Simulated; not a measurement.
Model: beta-cristobalite SiO2(111) with single silanols, 2x2 cell, lowest Si atoms H-capped and held; cell 10.3 x 10.3 Å at 60°; in-plane lattice constant set by hand; about 7 Å thick over the host's atoms, 24 atoms held. Level of theory: PBE-D3(BJ) (plane waves to 420 eV, PAW). k mesh 1 x 1 x 1. The slab states were run without spin polarisation. Results hold for this slab, coverage and mesh. Barriers come from a climbing-image nudged elastic band between relaxed ends, or a saddle search from its top (force threshold 0.05 eV/Å), without zero-point or thermal terms. A partial Hessian shows a single imaginary mode at the top, within the atoms moved. The ends were relaxed from one prepared geometry each.

Elementary step: H2O attacks the fragment of TMG (once exchanged) and alkane forms, starting from the surface left by an earlier step (TMG exchanges a ligand with a surface O-H group and alkane forms), after CH4 has left.

Start:

| atom | x (Å) | y (Å) | z (Å) |
|---|---|---|---|
| O(50) | 7.649 | 4.154 | 9.198 |
| H(55) | 10.258 | 8.083 | 9.663 |
| Ga(a0) | 9.024 | 4.210 | 10.485 |
| C(a1) | 9.700 | 2.406 | 10.838 |
| H(a2) | 10.549 | 2.232 | 10.162 |
| H(a3) | 10.050 | 2.294 | 11.871 |
| H(a4) | 8.888 | 1.694 | 10.645 |
| C(a9) | 9.782 | 5.996 | 10.773 |
| H(a10) | 10.091 | 6.139 | 11.817 |
| H(a11) | 10.673 | 6.083 | 10.136 |
| H(a12) | 9.037 | 6.754 | 10.503 |
| O(b0) | 7.163 | 4.310 | 11.722 |
| H(b1) | 7.005 | 5.207 | 12.062 |
| H(b2) | 6.730 | 4.291 | 10.830 |

End:

| atom | x (Å) | y (Å) | z (Å) |
|---|---|---|---|
| O(50) | 7.545 | 4.248 | 9.263 |
| H(55) | 10.367 | 8.105 | 9.690 |
| Ga(a0) | 8.406 | 3.619 | 10.726 |
| C(a1) | 10.065 | 2.637 | 10.787 |
| H(a2) | 10.827 | 3.151 | 10.191 |
| H(a3) | 10.394 | 2.569 | 11.830 |
| H(a4) | 9.908 | 1.631 | 10.382 |
| C(a9) | 10.487 | 6.260 | 11.297 |
| H(a10) | 10.833 | 7.250 | 11.622 |
| H(a11) | 11.255 | 5.768 | 10.692 |
| H(a12) | 9.560 | 6.369 | 10.720 |
| O(b0) | 7.413 | 4.039 | 12.166 |
| H(b1) | 10.282 | 5.665 | 12.195 |
| H(b2) | 6.614 | 4.522 | 11.901 |

**Question.** Give the geometry at the top of the path.

**Answer.** 
```
atom    x (Å)  y (Å)  z (Å)
------  -----  -----  -----
O(50)    7.59   4.17   9.22
H(55)   10.50   8.21   9.69
Ga(a0)   8.82   3.99  10.54
C(a1)    9.96   2.43  10.78
H(a2)   10.63   2.33   9.92
H(a3)   10.55   2.53  11.69
H(a4)    9.30   1.55  10.87
C(a9)    9.67   5.99  10.86
H(a10)  10.26   6.32  11.72
H(a11)  10.42   5.65  10.12
H(a12)   9.11   6.82  10.41
O(b0)    7.83   4.59  12.16
H(b1)    8.66   5.44  11.67
H(b2)    6.93   4.86  11.91
```
It lies 1.14 eV over the start.

Here TMG is trimethylgallium. The cristobalite slab is an idealised model of a hydroxylated silica surface, not a relaxed bulk phase.
